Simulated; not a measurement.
An input (PBE (plane waves to 420 eV, PAW, spin-orbit coupling left out)):

Input:
```yaml
crystal:
  lattice:
    - [3.6672556139, 0, 0]
    - [1.833627807, 3.1759365238, 0]
    - [1.833627807, -1.0586455079, 3.0318927318]
  atoms:
    - { symbol: Mg, position: [0, 0, 0] }
    - { symbol: S, position: [0, 0.5, 0.5] }
basis: { ecutwfc: 420, ecutrho_ratio: 4, xc_grid: 2, fft_grid_basis: typed }
kpoints: { mp_grid: { grid: [11, 11, 11] } }
hamiltonian:
  xc: pbe
  dispersion: none
  pseudopotentials: { kind: paw }
scf: { occupations: { method: fermi_dirac, width: 0.05 } }
relax: { f_tol: 0.005, max_steps: 50, cell: { stress_tol: 0.01, fix: [a, b, gamma] } }
output: { forces: true, stress: true }
checkpoint: { write: state.ck, write_every: 1000 }
```

Q: Which symmetry and how many k-points will the program report, and about how many plane waves at Γ?

A: Space group R-3m (ITA 166) with 12 operations, k-points 146 of 1331, and 707 plane waves at Γ.

Q: And the final pressure?

A: 0.94 GPa (compression positive).

The cells carry an imposed strain or load. Whether these cells are dynamically stable was not tested. The cell was made from MgS in the rock salt structure (space group Fm-3m, No. 225) by this change: biaxial strain −0.83 %, plane normal [111], relaxed out of plane.
